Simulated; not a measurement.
A computed series for PtTe2: response to strain

The reference is PtTe$_{2}$ (space group P-3m1, No. 164; layered; relaxed with 0.1 eV smearing).

```yaml
crystal:
  lattice:
    - [4.05264, 0.00000, 0.00000]
    - [-2.02632, 3.50969, 0.00000]
    - [0.00000, 0.00000, 5.09694]
  atoms:
    - { symbol: Te, position: [0.33333, 0.66667, 0.26692] }
    - { symbol: Te, position: [0.66667, 0.33333, 0.73308] }
    - { symbol: Pt, position: [0.00000, 0.00000, 0.00000] }
```

Strains are applied to the cell and any free atomic positions relax.

Method: plane-wave PAW DFT at the PBE-D3(BJ) level (unnamed code 420 eV), no spin-orbit coupling.

Candidates:
(a) isotropic strain +2.00 %
(b) isotropic strain +0.50 %
(c) isotropic strain +1.00 %
(d) isotropic strain +1.50 %

Notes on the quantities. energy relative to the base: free energy F.

**Question.** Order them by energy relative to the base, highest first.

**Answer.** (a) isotropic strain +2.00 % (+19 meV/atom), (d) isotropic strain +1.50 % (+11 meV/atom), (c) isotropic strain +1.00 % (+5.0 meV/atom), (b) isotropic strain +0.50 % (+1.3 meV/atom)

Stability against distortions was not tested. All final runs are without spin polarisation.
